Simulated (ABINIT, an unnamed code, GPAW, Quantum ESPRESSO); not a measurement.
## HfGa3 (I4/mmm, 4 atoms in the cell) computed with different codes at matched settings

Self-consistent single point.

```yaml
crystal:
  lattice:
    - [-1.90136, 1.90136, 4.43784]
    - [1.90136, -1.90136, 4.43784]
    - [1.90136, 1.90136, -4.43784]
  atoms:
    - { symbol: Hf, position: [0.00000, 0.00000, 0.00000] }
    - { symbol: Ga, position: [0.50000, 0.50000, 0.00000] }
    - { symbol: Ga, position: [0.75000, 0.25000, 0.50000] }
    - { symbol: Ga, position: [0.25000, 0.75000, 0.50000] }
```

All programs got the same cell, k-point mesh and kind of occupations (in the unnamed code's words: kpoints.mp_grid.grid = 8 8 8; scf.occupations.method = gaussian; scf.occupations.width = 0.0147 Ry); potentials, basis and cutoffs are each program's usual ones.

| code | model | pressure (GPa) | cutoff |
|---|---|---|---|
| ABINIT | PBEsol, norm-conserving pseudopotentials (PseudoDojo nc-sr-04 PBEsol standard) | 4.17 | 40 Ha |
| Quantum ESPRESSO | PBEsol, PseudoDojo standard norm-conserving (PBESOL) pseudopotentials | 4.16 | 80 Ry |
| unnamed code | PBEsol, PAW files made with PBE | 3.67 | default |
| GPAW | PBEsol, GPAW PAW datasets PBEsol (made by gpaw-setup) | 5.04 | 550 eV |

The spread over the programs that give each value: pressure within 1.37 GPa.

The starting cell comes from a database of computed structures (which also holds hypothetical and non-ambient phases and stackings), without a prior relaxation at this level. Its lattice was rescaled by a random factor within 2.5 % of one. On the unnamed code's run: Spin-orbit coupling is off. In the base run, with a pressure of about 4 GPa the cell is away from its equilibrium volume at this level.

Task: Why do the programs differ, and what cannot be compared?

Result: Differences of this kind can come from the potentials, where these differ, and from what each basis and cutoff leave unconverged. The valence holds different numbers of electrons (ABINIT 51, Quantum ESPRESSO 51, the unnamed code 65, GPAW 21). The zero of total energies and Fermi levels follows the potentials and each program's conventions, so they are not compared here. The unnamed code's pressure is given at a fixed set of plane waves, as the other plane-wave codes print theirs; with its correction for the finite basis it is 3.72 GPa.

Left out of this page: Elk (not drawn, or without a comparable value); FLEUR (with a known weakness of the program); SIESTA (unsound by tests on forces, stress, charge or solver warnings).

Keys are those of the unnamed code.
